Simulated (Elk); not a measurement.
Worked example: self-consistent single point of LaZn (P4mm, 2 atoms in the cell) in Elk.

Method of the run: PBEsol, all-electron FP-LAPW, Elk's shipped species files, APW+lo basis with extra local orbitals run with Elk.

```yaml
crystal:
  lattice:
    - [3.76749, 0.00000, 0.00000]
    - [0.00000, 3.76749, 0.00000]
    - [0.00000, 0.00000, 3.76749]
  atoms:
    - { symbol: La, position: [0.00000, 0.00000, 0.01327] }
    - { symbol: Zn, position: [0.50000, 0.50000, 0.50000] }
```

Reference input (self-consistent single point, DFT, PBEsol, all-electron FP-LAPW, Elk's shipped species files, APW+lo basis with extra local orbitals): xctype = 22; rgkmax = 8; stype = 3; swidth = 0.00367493 Ha; ngridk = 4 4 4; gmaxvr = 16 1/bohr; nxlo = 2; lorbcnd = true; lmaxi = 2. This run's input differs from it in these lines:

```diff
@@ -25,3 +25,3 @@
 swidth
-  0.00367493
+  0.0367493
 
@@ -48,3 +48,3 @@
 ngridk
-  4 4 4
+  7 7 7
```

The program printed (abridged):

```
│ Self-consistent loop started │
│ Loop number : 1 │
 total energy                :     -10317.4448728
│ Loop number : 2 │
 total energy                :     -10315.8853294
RMS change in Kohn-Sham potential (target) :   0.4501218595     (  0.1000000000E-05)
Absolute change in total energy (target)   :    1.559543425     (  0.1000000000E-03)
│ Loop number : 3 │
 total energy                :     -10311.4252250
RMS change in Kohn-Sham potential (target) :   0.3581196356     (  0.1000000000E-05)
Absolute change in total energy (target)   :    4.849990294     (  0.1000000000E-03)
│ Loop number : 4 │
   [... lines left out ...]
Absolute change in total energy (target)   :   0.1858930045E-04 (  0.1000000000E-03)
│ Loop number : 23 │
 total energy                :     -10289.3215380
RMS change in Kohn-Sham potential (target) :   0.5267818204E-05 (  0.1000000000E-05)
Absolute change in total energy (target)   :   0.3298282536E-06 (  0.1000000000E-03)
│ Loop number : 24 │
 total energy                :     -10289.3215389
RMS change in Kohn-Sham potential (target) :   0.8219433245E-06 (  0.1000000000E-05)
Absolute change in total energy (target)   :   0.1048885679E-05 (  0.1000000000E-03)
Convergence targets achieved

│ Loop number : 25 │

Energies :
 Fermi                       :     0.268347950990
 total energy                :     -10289.3215347

Density of states at Fermi energy :    45.98449064
 (states/Hartree/unit cell)

Estimated indirect band gap :   0.9571147567E-02
 from k-point     70 to k-point     44
Estimated direct band gap   :   0.1207078512E-01
 at k-point     70

Charges :
 core                        :    58.00000000
 valence                     :    29.00000000
 interstitial                :    3.406644249
 muffin-tins (core leakage)
  species :    1 (La)
   atom    1                 :    54.72142258     (  0.2442627387E-03)
  species :    2 (Zn)
   atom    1                 :    28.87193317     (  0.8262601032E-04)
 total in muffin-tins        :    83.59335575
 total calculated charge     :    86.99270743
 total charge                :    87.00000000
 error                       :   0.7292573836E-02

│ Self-consistent loop stopped │
```

The single point itself converged. The stress step after it, which had tighter targets, did not.  The full log also holds: “Warning(gndstate): failed to reach self-consistency after 50 loops” (from the stress step) and “Warning(occupy): not enough empty states for k-point N”. The smearing of 0.0367493 Ha is so wide that the 23 bands don't hold all of its occupation tail, so the total energy, which includes the electronic entropy term, isn't a reliable ground-state energy. The printed band gaps are no real gaps either: with an odd number of electrons per cell and no spin polarisation, this is a metal, and the estimate only reflects level spacings on the k-mesh.

The starting cell comes from a database of computed structures (which also holds hypothetical and non-ambient phases and stackings), without a prior relaxation at this level. Its lattice was rescaled by up to half a per cent. One atom was moved a little off its site on purpose. Values depend on the basis (sphere radii, cutoffs, local orbitals), which need not be converged.
